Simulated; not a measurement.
## BAs: pressure 3 GPa

Start from BAs in the zinc blende structure (space group F-43m, No. 216; a = 4.809 Å).

It is then changed as follows: cell and atoms relaxed at a pressure of 3 GPa.

Computed with plane-wave PAW DFT at the PBE level (unnamed code 420 eV), scalar-relativistic without spin-orbit coupling, earlier PAW set. k-mesh 12×12×12 (Γ-centred); smearing 0.05 eV (Fermi–Dirac).

```tsv
quantity	base	changed	shift
density	5.12 g/cm³	5.23 g/cm³	+0.11 g/cm³
shortest interatomic distance	208.3 pm	206.7 pm	-1.51 pm
enthalpy H = E + PV relative to the base's energy	–	+0.26 eV/atom	–
band gap	1.21 eV	1.19 eV	-0.02 eV
gap character	indirect, Γ → Γ–X (82 % along)	indirect, Γ → Γ–X (82 % along)	–
smallest direct gap	3.25 eV	3.28 eV	+0.03 eV
mean gap deformation potential ΔEg/Δln V	–	+1.0 eV	–
width of the top valence band	5.07 eV	5.19 eV	+0.127 eV
electron mass (principal values)	0.22, 0.22, 1.1 mₑ (off the special points)	0.22, 0.22, 1.1 mₑ (off the special points)	–
hole mass (degenerate bands, along [100])	0.21, 0.24, 0.24 mₑ (at Γ)	0.22, 0.23, 0.23 mₑ (at Γ)	–
```

Final structure:

```xyz
2
Lattice="0.0000 2.3873 2.3873 2.3873 0.0000 2.3873 2.3873 2.3873 0.0000" Properties=species:S:1:pos:R:3 pbc="T T T"
As     3.5809     3.5809     3.5809
B      0.0000     0.0000     0.0000
```

Cost of the whole job for the changed cell (relaxation, final SCF and bands): around 6 core-seconds (rough).

Load acts through the strain it causes; cell and atoms are relaxed under it. Masses are band curvatures over ±0.01 Å⁻¹ around the edge. Whether these cells are dynamically stable was not tested.
